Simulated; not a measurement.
(Hf,Zr)O2: Hf5Zr3O16

A 48-atom cell of (Hf,Zr)O2 started in the monoclinic (baddeleyite) structure, site fractions Hf 0.625, Zr 0.375, short-range order +0.01 among the nearest mixed sites of the first mixed sublattice (0 is random, a negative value favours unlike neighbours), space group P1 at the end.

The mixing enthalpy is taken against the end members in the monoclinic (baddeleyite) type, relaxed in the same cell and mesh.

Method: PBE (plane waves to 420 eV, PAW). Spin–orbit coupling is left out; PBE gaps are too small against experiment. Its k-point mesh 2×2×4, Fermi–Dirac width 0.01 eV.

* **volume per atom**: 11.89 Å³
* **Hf–O bonds (within 1.22 times the sum of covalent radii)**: 2.163 Å on average, from 2.052 to 2.276 (70)
* **O–Zr bonds (within 1.22 times the sum of covalent radii)**: 2.172 Å on average, from 2.054 to 2.293 (42)
* **mixing enthalpy per site of the mixed sublattice**: 1 meV
* **departure of the mean lattice parameter from Vegard's line**: under 0.15 %, inside the noise of the relaxations
* **PBE gap over the mesh and listed points off it**: 3.81 eV

```yaml
crystal:
  lattice:
    - [10.19440, -0.00004, -1.73101]
    - [0.00002, 10.44763, 0.00033]
    - [0.00213, 0.00017, 5.35903]
  atoms:
    - { symbol: Hf, position: [0.13774, 0.22872, 0.70875] }
    - { symbol: Hf, position: [0.13738, 0.72872, 0.70858] }
    - { symbol: Zr, position: [0.63822, 0.22856, 0.70899] }
    - { symbol: Hf, position: [0.63868, 0.72831, 0.70838] }
    - { symbol: Hf, position: [0.36150, 0.27164, 0.29110] }
    - { symbol: Zr, position: [0.36210, 0.77114, 0.29085] }
    - { symbol: Zr, position: [0.86276, 0.27169, 0.29054] }
    - { symbol: Hf, position: [0.86237, 0.77123, 0.29121] }
    - { symbol: Zr, position: [0.36213, 0.47863, 0.79096] }
    - { symbol: Zr, position: [0.36187, 0.97843, 0.78965] }
    - { symbol: Hf, position: [0.86235, 0.47898, 0.79100] }
    - { symbol: Hf, position: [0.86238, 0.97821, 0.79188] }
    - { symbol: Hf, position: [0.13789, 0.02133, 0.20783] }
    - { symbol: Hf, position: [0.13782, 0.52179, 0.20879] }
    - { symbol: Zr, position: [0.63807, 0.02141, 0.21004] }
    - { symbol: Hf, position: [0.63820, 0.52119, 0.20811] }
    - { symbol: O, position: [0.03343, 0.08586, 0.84898] }
    - { symbol: O, position: [0.03334, 0.58613, 0.84878] }
    - { symbol: O, position: [0.53367, 0.08515, 0.84711] }
    - { symbol: O, position: [0.53425, 0.58546, 0.84911] }
    - { symbol: O, position: [0.46676, 0.41444, 0.15329] }
    - { symbol: O, position: [0.46606, 0.91477, 0.15290] }
    - { symbol: O, position: [0.96672, 0.41494, 0.15111] }
    - { symbol: O, position: [0.96643, 0.91441, 0.15134] }
    - { symbol: O, position: [0.46555, 0.33478, 0.65107] }
    - { symbol: O, position: [0.46690, 0.83470, 0.65363] }
    - { symbol: O, position: [0.96695, 0.33603, 0.65307] }
    - { symbol: O, position: [0.96657, 0.83589, 0.65086] }
    - { symbol: O, position: [0.03389, 0.16389, 0.35005] }
    - { symbol: O, position: [0.03333, 0.66430, 0.34881] }
    - { symbol: O, position: [0.53326, 0.16505, 0.34618] }
    - { symbol: O, position: [0.53428, 0.66411, 0.34909] }
    - { symbol: O, position: [0.22448, 0.37136, 0.97781] }
    - { symbol: O, position: [0.22357, 0.87172, 0.97639] }
    - { symbol: O, position: [0.72476, 0.37262, 0.97623] }
    - { symbol: O, position: [0.72550, 0.87047, 0.97620] }
    - { symbol: O, position: [0.27452, 0.12931, 0.02327] }
    - { symbol: O, position: [0.27409, 0.62865, 0.02340] }
    - { symbol: O, position: [0.77585, 0.12808, 0.02275] }
    - { symbol: O, position: [0.77576, 0.62845, 0.02290] }
    - { symbol: O, position: [0.27513, 0.12219, 0.52195] }
    - { symbol: O, position: [0.27398, 0.62149, 0.52356] }
    - { symbol: O, position: [0.77528, 0.12048, 0.52397] }
    - { symbol: O, position: [0.77586, 0.62144, 0.52278] }
    - { symbol: O, position: [0.22370, 0.37833, 0.47597] }
    - { symbol: O, position: [0.22409, 0.87875, 0.47657] }
    - { symbol: O, position: [0.72540, 0.37948, 0.47666] }
    - { symbol: O, position: [0.72515, 0.87733, 0.47756] }
```
